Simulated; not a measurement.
Start from a 16-atom supercell of ZnO in the wurtzite structure (space group P6_3mc, No. 186; a = 3.2796 Å, c = 5.2933 Å) at its relaxed geometry.

Method: plane-wave PAW DFT at the PBE level (unnamed code 420 eV), spin-orbit coupling left out.

One neutral defect a cell, atoms relaxed at fixed cell.

One change was made to it. Results:

```json
[
 {"quantity": "largest displacement of a host atom from its site in the perfect cell", "base": "–", "after": "0.16 Å"},
 {"quantity": "pressure", "base": "0.0 GPa", "after": "6.8 GPa"}
]
```

Question: Name the change that was made.
A) In on a Zn site
B) Li interstitial (started 2.09 Å from the nearest host atom), symmetric start
C) O interstitial (started 2.09 Å from the nearest host atom), symmetric start
D) Li interstitial (started 2.01 Å from the nearest host atom), symmetric start
E) Zn interstitial (started 2.01 Å from the nearest host atom), symmetric start

Answer: A, In on a Zn site. For comparison, the pressure in the other runs: Li interstitial (started 2.01 Å from the nearest host atom), symmetric start gives 5.6 GPa; Li interstitial (started 2.09 Å from the nearest host atom), symmetric start gives 5.6 GPa; Zn interstitial (started 2.01 Å from the nearest host atom), symmetric start gives 13.7 GPa; O interstitial (started 2.09 Å from the nearest host atom), symmetric start gives 4.4 GPa.

Other magnetic orders, which the real material may have, were not ruled out. In so small a cell the defect repeats every few ångströms: this is an ordered compound, not a dilute defect. A case with no gap was solved on a k-mesh chosen for an insulator, which is coarse for it. Defects with a symmetric start kept the site's symmetry and may sit on a saddle; the others started slightly shaken. Seeded moments were not kept for In on a Zn site, Li interstitial (started 2.01 Å from the nearest host atom), Li interstitial (started 2.09 Å from the nearest host atom) and Zn interstitial (started 2.01 Å from the nearest host atom).
